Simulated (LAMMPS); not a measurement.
Chemical order in Au (fcc) with 50 % of Au sites Ni, bulk, by atom swaps with MD.

Computed with classical MD, pair style eam, the elements' _u3.eam files (universal-3 set of Foiles, Baskes and Daw) (LAMMPS).

```
T (K)  Warren-Cowley parameter Au-Ni, first shell (negative: neighbours more often than at random; error set to 0.002 at least)  energy change
-----  ------------------------------------------------------------------------------------------------------------------------  -------------
460                                                                                                              -0.053 ± 0.002   -10 meV/atom
770                                                                                                              -0.077 ± 0.004    -9 meV/atom
1070                                                                                                             -0.053 ± 0.005    -3 meV/atom
```

Uncertainties are statistical and leave out the potential's own error and incomplete equilibration. Each run tried only about 17 swaps per atom, and swaps of atoms so different in size are seldom accepted in the cold. The weaker order at 460 K than at 770 K is thus probably a sign of too few accepted swaps, not a real trend. The runs start from a random solid solution in a small cell; the real alloy separates into Au-rich and Ni-rich phases at the lower temperatures.
